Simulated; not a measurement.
LaAlO$_{3}$ under load (the cubic perovskite phase, lowered to space group Cmmm by the load; the room-temperature phase is rhombohedral), PBEsol with spin-orbit coupling, rigid bands. Condition of this run: uniaxial stress along [110] of 1 GPa (compression positive) (the target of the relaxation). Band gap 3.42 eV, N_c = 1.38e19 cm⁻³ and N_v = 3.38e20 cm⁻³ at 300 K, conductivity masses along y (a = (3.77, -0.01, 0.00) Å; b = (-0.01, 3.77, 0.00) Å; c = (0.00, 0.00, 3.78) Å) of 0.594 mₑ (electrons) and 1.38 mₑ (holes). Take k_BT = 0.02585 eV.

Problem. Find the intrinsic carrier density and the intrinsic Fermi level.

Solution. n_i = √(N_c N_v) exp(−E_g/2k_BT) = 6.83e19 × exp(−66.15) = 1.3e-9 cm⁻³. The level lies (k_BT/2) ln(N_v/N_c) = 41 meV from mid-gap (positive towards the conduction band). Each 0.1 eV added to the gap lowers n_i by a factor of 6.9.

Problem. A film of it is 3 nm thick, with its normal along y. Estimate the confinement energies in an infinite well.

Solution. ħ²π²/(2m t²) = 0.376 eV·nm²/(m/mₑ × t²) gives 70.3 meV for electrons and 30.3 meV for holes, so the gap would widen to about 3.52 eV. Finite barriers and nonparabolic bands lower this, and with several valleys or bands the heaviest mass along the normal sets the lowest level, not this average.

Problem. What thermal injection velocity √(2k_BT/πm) limits a ballistic channel along y?

Solution. 6.98e6 cm/s for electrons and 4.58e6 cm/s for holes, a ratio of √(m_h/m_e) = 1.52, for dilute carriers.

Rigid bands with the computed gap, which PBEsol puts well below the measured one, so the real n_i is far lower still; masses take one relaxation time for all states.
